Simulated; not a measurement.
**TiSi2, response to strain**

The parent structure is TiSi2 (space group Fddd, No. 70).

```
TiSi2
1.0
    0.00000     4.13243     4.28241
    2.40310     0.00000     4.28241
    2.40310     4.13243     0.00000
Si Ti
4 2
Cartesian
  2.40310   5.47970   4.28241
  2.40310   2.78515   4.28241
  3.60465   4.85136   6.42361
  3.60465   7.54592   6.42361
  0.00000   0.00000   0.00000
  1.20155   2.06621   2.14120
```

Cartesian axes are those of the cell as printed.

Strains are applied to the cell and any free atomic positions relax; under biaxial strain the out-of-plane vector relaxes too; under stress the whole cell relaxes.

Computed with plane-wave PAW DFT at the PBE level (unnamed code 420 eV), scalar-relativistic without spin-orbit coupling, earlier PAW set.

Notes on the quantities. energy relative to the base: free energy F; pressure: mean of the normal stresses, compression positive.

```tsv
case	volume per atom	energy relative to the base	pressure
base	14.18 Å³	0 meV/atom	0.0 GPa
biaxial strain −0.52 %, plane normal [001], relaxed out of plane	14.05 Å³	+0.8 meV/atom	1.2 GPa
isotropic strain −5.29 %	12.04 Å³	+191 meV/atom	33.1 GPa
isotropic strain −2.69 %	13.06 Å³	+45 meV/atom	14.0 GPa
isotropic strain +4.09 %	15.99 Å³	…	…
uniaxial strain ε_yy = −1.61 %	13.95 Å³	+3.9 meV/atom	2.1 GPa
uniaxial strain ε_zz = −0.66 %	14.08 Å³	+0.7 meV/atom	1.1 GPa
uniaxial stress, 2 GPa tension along x	14.25 Å³	+0.6 meV/atom	–
tensor shear ε_xz = +1.26 %	14.17 Å³	+2.9 meV/atom	0.1 GPa
tensor shear ε_xz = +3.30 %	14.16 Å³	+20 meV/atom	0.3 GPa
```

Question: What belongs in the blanks?

Answer: 
- isotropic strain +4.09 %, energy relative to the base: +83 meV/atom
- isotropic strain +4.09 %, pressure: -13.3 GPa

Without a gap, meshes like the base's 13×13×13 leave anisotropic stresses uncertain by several tenths of a GPa, and small strain energies with them. Stability under load was not tested beyond the relaxation. All final runs are without spin polarisation.
